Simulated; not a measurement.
Base system: PbF2 in the fluorite structure (space group Fm-3m, No. 225; a = 5.899 Å). Axes: x, y, z lie along the cube axes.

The values are results of plane-wave PAW DFT at the PBEsol level (unnamed code 420 eV), without spin-orbit coupling, not measurements.

Before the change:

The band gap is 4.31 eV. The shortest interatomic distance comes out as 2.554 Å.

Perturbation: uniaxial strain ε_zz = −2.50 %, all other strain components held at zero, atoms relaxed at fixed cell.

Problem. How does this affect the band gap?

Solution. The band gap drops by 0.112 eV, from 4.31 eV to 4.19 eV.

Problem. What happens to the shortest interatomic distance?

Solution. The shortest interatomic distance decreases by 0.021 Å to 2.533 Å.

Problem. Estimate the effect on the stress.

Solution. The stress (xx, yy, zz, yz, xz, xy; compression positive) amounts to (1.58, 1.58, 2.92, 0.00, 0.00, 0.00) GPa.

With Pb present, leaving out spin-orbit coupling can change the band edges. No phonon test of stability was made.
